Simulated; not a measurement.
Start from PbO (space group P4/nmm, No. 129; a = 3.970 Å, c = 4.705 Å). Axes: x, y, z lie along a, b, c of the conventional cell.

Structures relaxed with PBEsol-D3(BJ) (PAW; 420 eV plane waves; scalar-relativistic without spin-orbit coupling).

Base:

Simulated powder pattern, Cu Kα1, λ = 1.54056 Å (kinematic, ideal powder, no thermal factors, no anomalous dispersion; the 10 strongest lines at most, above 2 %, up to 2θ = 90°):

| 2θ (°) | I/Imax (%) | hkl |
|---|---|---|
| 29.41 | 100 | (101) |
| 31.86 | 34 | (110) |
| 38.22 | 11 | (002) |
| 45.67 | 18 | (200) |
| 50.58 | 26 | (112) |
| 55.26 | 36 | (211) |
| 61.03 | 12 | (202) |
| 63.75 | 12 | (103) |
| 81.89 | 12 | (213) |
| 88.13 | 11 | (312) |

One thing is altered: tensor shear ε_xz = +1.67 % (engineering shear γ = 0.0334), atoms relaxed at fixed cell.

After the change:

Simulated powder pattern, Cu Kα1, λ = 1.54056 Å (kinematic, ideal powder, no thermal factors, no anomalous dispersion; the 10 strongest lines at most, above 2 %, up to 2θ = 90°):

| 2θ (°) | d (Å) | I/Imax (%) | hkl |
|---|---|---|---|
| 28.93 | 3.084 | 52 | (101) |
| 29.42 | 3.034 | 100 | (011) |
| 29.92 | 2.984 | 48 | (1 0 -1) |
| 31.86 | 2.806 | 68 | (110) |
| 38.24 | 2.352 | 21 | (002) |
| 45.67 | 1.985 | 18 | (020) |
| 49.97 | 1.824 | 27 | (112) |
| 51.22 | 1.782 | 25 | (1 1 -2) |
| 54.69 | 1.677 | 18 | (211) |
| 54.97 | 1.669 | 18 | (121) |

The indices refer to the base's conventional cell; one index is shown for lines that coincide. The space group is now P2_1/m (No. 11).

The cells carry an imposed strain or load. Stability against distortions was not tested.
